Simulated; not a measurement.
Take NaF in the rock salt structure (space group Fm-3m, No. 225; a = 4.701 Å) as the base. Axes: x, y, z lie along the cube axes.

The values are results of an electronic-structure code, PBE, PAW, cutoff 420 eV, no spin-orbit coupling, not measurements.

For the base:

The band gap is 6.09 eV and the electron mass is 0.56 mₑ (at Γ).

It is then changed as follows: the cell is compressed by 2.00 % along z with no lateral relaxation, atoms relaxed at fixed cell.

Problem. How does this affect the stress?

Solution. The stress (xx, yy, zz, yz, xz, xy; compression positive) comes out as (0.46, 0.46, 2.06, 0.00, 0.00, 0.00) GPa.

Problem. What happens to the band gap?

Solution. The band gap goes up by 0.10 eV, from 6.09 eV to 6.19 eV.

Problem. Predict the new energy relative to the base.

Solution. The energy grows by 1.6 meV/atom.

Problem. How does this affect the electron mass?

Solution. The electron mass stays 0.56 mₑ (at Γ).

The cells carry an imposed strain or load. Masses are band curvatures over ±0.01 Å⁻¹ around the edge. Stability against distortions was not tested.
